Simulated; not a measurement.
System: PdI2 (Pnnm, No. 58, 6 atoms in the cell; start mp-569017; a measured phase of this formula has another space group). Method: r²SCAN+rVV10 (plane waves, PAW).

Settings: plane-wave cutoff 500 eV, 6×6×10 k mesh (along the axes of the cell as run), Fermi–Dirac smearing 0.05 eV, scalar-relativistic PAW data made under PBE.

Cell (relaxed at this level):

```cif
data_I4Pd2
_chemical_formula_sum 'Pd2 I4'
_space_group_name_H-M_alt 'Pnnm'
_space_group_IT_number 58
_space_group_name_Hall '-P 2 2n'
_cell_length_a 6.65321
_cell_length_b 7.71744
_cell_length_c 3.87257
_cell_angle_alpha 90.000
_cell_angle_beta 90.000
_cell_angle_gamma 90.000
loop_
_atom_site_label
_atom_site_type_symbol
_atom_site_symmetry_multiplicity
_atom_site_Wyckoff_symbol
_atom_site_fract_x
_atom_site_fract_y
_atom_site_fract_z
_atom_site_occupancy
Pd1 Pd 2 a 0.00000 0.00000 0.00000 1
I1 I 4 g 0.28919 0.35597 0.00000 1
```

Predict the band gap.


- band gap: 0.63 eV (on the SCF k mesh)

Note: the relaxation could not lower the start's symmetry, so the cell can be a saddle point above a distorted one.

Spin–orbit coupling is not included; with these elements it can move the gap by several tenths of an eV or more.

Computed values are for the static lattice.

Cost on a shared machine: roughly 12 core-minutes.

A start named mp-… is a Materials Project structure, which need not be a measured phase.

The program is an electronic-structure code.
